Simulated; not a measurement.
Energy of InAs in a hypothetical, very nearly rocksalt structure less that of zinc-blende InAs, by level of theory

No measured value is used here.

| level (code) | value (meV/atom) |
|---|---|
| PBE | 195 |
| PBEsol | 134 |
| PBE-D3(BJ) | 114 |

Each level is taken at its own relaxed cell. The program's density-functional and Hartree–Fock values are scalar-relativistic unless marked +SOC, with PAW data made under PBE.

The program is a first-principles code.
